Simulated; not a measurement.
```xyz
24
Lattice="10.5574 -0.0346 -0.8674 -0.0169 4.8216 0.0011 0.4755 -0.0001 5.7939" Properties=species:S:1:pos:R:3 pbc="T T T"
Sn     1.6296     2.4063     3.7719
Sn     6.9065     2.3891     3.3160
Sn     4.1163     2.3768     1.6096
Sn     9.3811     2.4017     1.1771
Sn     4.3338     4.7971     4.5022
Sn     9.6213     4.8028     4.0678
Hf     1.4046    -0.0043     0.9252
Sn     6.6768    -0.0217     0.4129
O      0.8456     1.0989     5.1419
O      6.1121     1.0827     4.7023
O      4.8978     3.6977     0.2233
O     10.1848     3.6903    -0.2187
O      5.1380     3.4819     3.1212
O     10.4409     3.5275     2.6625
O      0.5899     1.3437     2.2310
O      5.8767     1.2766     1.8084
O      2.6266     3.7140     4.9953
O      7.9163     3.6955     4.5539
O      3.0959     1.0882     0.3638
O      8.3841     1.0806    -0.0629
O      3.3130     1.2507     3.2482
O      8.6197     1.2964     2.8353
O      2.4041     3.4691     2.0818
O      7.6767     3.5017     1.6605
```

Computed with PBE (plane waves to 420 eV, PAW). No spin–orbit coupling. Its k-point mesh 2×4×4, Fermi–Dirac width 0.01 eV.

Task: Give the composition and order of this alloy cell, and its volume, bond lengths and gap.

Result: A 24-atom cell of (Hf,Sn)O2 started in the monoclinic (baddeleyite) structure, site fractions Hf 0.125, Sn 0.875, short-range order -0.14 among the nearest mixed sites of the first mixed sublattice (0 is random, a negative value favours unlike neighbours), space group P2 at the end, its cell sheared by up to 10° against the end member's.
| Item | Result |
|---|---|
| volume per atom | 12.37 Å³ |
| O–Sn bonds (within 1.22 times the sum of covalent radii) | 2.098 Å on average, from 2.050 to 2.144 (42) |
| Hf–O bonds (within 1.22 times the sum of covalent radii) | 2.107 Å on average, from 2.046 to 2.185 (6) |
| check of the structure type | not passed: over a tenth of the atoms count other neighbours than the ideal type within 1.2 times their shortest bond (scaled by covalent radii), so no mixing enthalpy is given |
| PBE gap over the mesh and listed points off it | 1.49 eV |
